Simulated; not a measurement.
The parent structure is VN in the rock salt structure (space group Fm-3m, No. 225; weakly magnetic (sensitive to the mesh)).

```cif
data_N4V4
_chemical_formula_sum 'N4 V4'
_space_group_name_H-M_alt 'Fm-3m'
_space_group_IT_number 225
_space_group_name_Hall '-F 4 2 3'
_cell_length_a 4.10288
_cell_length_b 4.10288
_cell_length_c 4.10288
_cell_angle_alpha 90.000
_cell_angle_beta 90.000
_cell_angle_gamma 90.000
loop_
_atom_site_label
_atom_site_type_symbol
_atom_site_symmetry_multiplicity
_atom_site_Wyckoff_symbol
_atom_site_fract_x
_atom_site_fract_y
_atom_site_fract_z
_atom_site_occupancy
N1 N 4 a 0.00000 0.00000 0.00000 1
V1 V 4 b 0.50000 0.50000 0.50000 1
```
(The calculation used a cell of 2 atoms; values per cell refer to that cell.)

All numbers come from r2SCAN (plane waves to 500 eV, PAW, spin-orbit coupling left out).

Before the change:

Volume per atom: 8.63 Å³

The change: every V is replaced by Ti, then cell and atoms are relaxed.

Q: How does this affect the volume per atom?

A: The volume per atom grows by 0.844 Å³ to 9.48 Å³.

Other magnetic orders, which the real material may have, were not ruled out. Stability against distortions was not tested. Seeded moments were not kept for the base. Spin-polarised in the final run: base; the other runs are not. An odd electron count without spin: TiN.

The program is an electronic-structure code.
